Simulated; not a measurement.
Input for TaS2 on TaS2 (TaS2 trigonal-prismatic (1H); facing atoms over hollows or bridges):

Input:
```yaml
crystal:
  lattice:
    - [3.312845022, 0.0, 0.0]
    - [-1.656422511, 2.869007948, 0.0]
    - [0.0, 0.0, 27.38]
  atoms:
    - { symbol: S, position: [0.666666667, 0.333333333, 0.33276104] }
    - { symbol: Ta, position: [0.333333333, 0.666666667, 0.390126655] }
    - { symbol: S, position: [0.666666667, 0.333333333, 0.447070918] }
    - { symbol: S, position: [0.333333333, 0.666666667, 0.552929092] }
    - { symbol: Ta, position: [0.666666667, 0.333333333, 0.609873343] }
    - { symbol: S, position: [0.333333333, 0.666666667, 0.667238953] }
  symmetry: { detect: true }
basis:
  ecutwfc: 500
  ecutrho_ratio: 4
  xc_grid: 4
kpoints:
  mp_grid: { grid: [15, 15, 1] }
hamiltonian:
  xc: r2scan
  dispersion: none
  pseudopotentials: { kind: paw }
scf:
  n_extra_bands: 15
  occupations: { method: fermi_dirac, width: 0.05 }
  convergence: { dr2_threshold: 0.000000001 }
output:
  eigenvalues: true
efield:
  axis: 3
  dipole_correction: true
```

Level of theory: r2SCAN (plane waves to 500 eV, PAW). Scalar-relativistic, without spin–orbit coupling; the runs are not spin-polarised. Its k-point mesh 15×15×1, Fermi–Dirac width 0.05 eV. A dipole correction is on.

Problem. What does the end of the output print (band table and long remarks left out, numbers rounded to eight decimals)?

Solution. 
```
SCF converged after 12 iterations
an eigenvalue changed by more than its tolerance at an iteration that met the thresholds in force, so the SCF went on 2 times, its first undamped step at …
Free energy (F): -23518.984147 eV
Harris-Foulkes:  -23518.984147 eV  (|F-HF|=2.18e-11)
Internal energy: -23518.946819 eV  (E = F + TS)
E sigma→0 (E₀):  -23518.965483 eV
Entropy (-TS):   -0.037327 eV (-6.221 meV/atom)
Fermi energy:    0.887464 eV
Dipole field:    D = -0.000001 V/Å  (p = -0.000002 e·Å, saw-weighted, corrected)
Work function:   Φ+ = 6.0850 eV   Φ− = 6.0850 eV
Levels:          The Fermi level and band energies are counted from a zero that moves with the ramp; work functions are not
--- Per-component energies (eV) ---
  E_band       = -852.155163
  E_kinetic    = 1162.523566
  E_local      = -40499.065495  (includes V_loc(G=0)·N_el)
  E_nonlocal   = 141.897185
  E_hartree    = 19693.661664
  E_xc         = -777.072525
  E_vxc        = -823.411644  (∫ρ·V_xc dr)
  E_paw        = -19283.863951  (= ΣΔE_a)
  E_vpaw       = -261.424086  (= ΣTr[D̂ρ^β])
  E_aug_tail   = 0.000175  (compensation charges beyond the density's cutoff)
  E_vtau       = 40.001550  (kinetic-family band-sum trace: ∫τ·v_τ [+ j·A + Jᵃ·Aᵃ] dr)
  E_efield     = 0.000000  (sawtooth field / dipole correction)
  E_vefield    = 0.000000  (∫n·V_field dr)
  E_ewald      = 16044.924189
  E_core_change = -1.951628  (= ΣΔE_core)
  E_smearing   = -0.037327  (= −TS)
  E_closure    = 0.000000  (closes the sum)
  Σ components = -23518.984147   (vs F -23518.984147, Δ=0.00e0)
```

Cost: about 40 core-seconds (a rough figure).
